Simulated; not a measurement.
The starting structures come from a database of crystals and need not be the phases stable at ambient conditions.

Evanescent states of Ge (P4_32_12, 12 atoms a cell, 20.8 Å³ an atom) along the normal of (110)

All values below come from r2SCAN (plane waves, PAW).

The gap is the functional's own, uncorrected, and κ follows it; spin-orbit coupling is left out. Mid-gap means the computed energy nearest the middle.

Energies count from the highest valence level on the k-mesh; the true band top lies a little higher, between 0.03 and 0.09 eV on this scale. κ is the least over a 4×4 mesh across the current.

```tsv
E (eV)	κ (1/Å)	where
0.09	0.030	Γ
0.15	0.042	Γ
0.21	0.049	Γ
0.27	0.054	Γ
0.33	0.057	Γ
0.39	0.059	Γ
0.45	0.059	Γ
0.51	0.057	Γ
0.57	0.053	Γ
0.63	0.047	Γ
0.69	0.037	Γ
0.75	0.018	Γ
```

Question: How thick must the barrier be to attenuate the transmission by 10^4 when the electrodes' Fermi level lies at 0.21 eV, and what attenuation does that film give at 0.57 eV?

Answer: d = 4 ln 10 / (2 × 0.049) = 94.0 Å. At 0.57 eV it gives 4 × 0.053/0.049 = 4.3 decades.
